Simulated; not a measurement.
MgSe: response to strain

Start from MgSe in the rock salt structure (space group Fm-3m, No. 225; a = 5.450 Å). Axes: x, y, z lie along the cube axes.

Strains are applied to the cell and any free atomic positions relax; under biaxial strain the out-of-plane vector relaxes too.

Level of theory: PBEsol, scalar-relativistic without spin-orbit coupling.

Candidates:
(a) uniaxial strain ε_yy = −5.68 %
(b) uniaxial strain ε_zz = +1.47 %
(c) biaxial strain +1.79 %, plane normal [110], relaxed out of plane
(d) isotropic strain +5.73 %
(e) uniaxial strain ε_yy = +5.74 %

Base values:

The smallest direct gap is 2.50 eV.

Task: Order them by smallest direct gap, highest first.

Result: (a) uniaxial strain ε_yy = −5.68 % (2.81 eV), (b) uniaxial strain ε_zz = +1.47 % (2.36 eV), (c) biaxial strain +1.79 %, plane normal [110], relaxed out of plane (2.21 eV), (e) uniaxial strain ε_yy = +5.74 % (2.00 eV), (d) isotropic strain +5.73 % (1.53 eV)

A biaxial case was relaxed in a doubled cell and then solved in the primitive one. No phonon test of stability was made.
